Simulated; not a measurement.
Base system: TiSb in a hypothetical flattened-wurtzite structure (space group P6_3/mmc, No. 194).

```cif
data_Sb2Ti2
_chemical_formula_sum 'Ti2 Sb2'
_space_group_name_H-M_alt 'P 1'
_space_group_IT_number 1
_cell_length_a 4.75228
_cell_length_b 4.75228
_cell_length_c 5.47034
_cell_angle_alpha 90.000
_cell_angle_beta 90.000
_cell_angle_gamma 120.000
loop_
_space_group_symop_operation_xyz
  'x, y, z'
loop_
_atom_site_label
_atom_site_type_symbol
_atom_site_fract_x
_atom_site_fract_y
_atom_site_fract_z
_atom_site_occupancy
Ti1 Ti 0.66667 0.33333 0.25000 1
Ti2 Ti 0.33333 0.66667 0.75000 1
Sb1 Sb 0.66667 0.33333 0.75000 1
Sb2 Sb 0.33333 0.66667 0.25000 1
```

All numbers come from an electronic-structure code, r2SCAN, PAW, cutoff 500 eV, without spin-orbit coupling.

One change was made to it. Results:

```csv
quantity,base,after
lattice parameter a,4.752 Å,4.221 Å
c/a ratio,1.151,1.153
space group,P6_3/mmc (No. 194),P6_3/mmc (No. 194)
```

Question: Which of these changes matches the shifts?
(A) Sb → P
(B) Sb → Pd
(C) Sb → Al

Answer: A, Sb → P. For comparison, the lattice parameter a in the other runs: Sb → Al gives 4.616 Å; Sb → Pd gives 4.325 Å.

Swap products start from the parent's structure and symmetry; they can be hypothetical, and stability was not tested. The base is hypothetical too: it started as wurtzite (P6_3mc) and relaxed at this level to a five-coordinate P6_3/mmc structure, which is not the NiAs type of real TiSb. Run without spin polarisation: TiP, TiSb, TiAl and TiPd.
